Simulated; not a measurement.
For rock-salt LaSe, PBE+SOC (PAW) gives:

```
Item                  Result
------------------  --------
lattice constant a   6.106 Å
bulk modulus B0     68.5 GPa
```

Task: What does HSE06 (plane waves, PAW) give for the same quantities?

Result: 
- lattice constant a: 6.078 Å (drops by 0.5 %)
- bulk modulus: 74.8 GPa (goes up by 9.2 %)

Changes are worked out from the printed values.

Unless a cell is named, each level is at its own relaxed cell (PBE+SOC 28.46, HSE06 28.06 Å³/atom).

The program's density-functional and Hartree–Fock values are scalar-relativistic unless marked +SOC, with PAW data made under PBE.
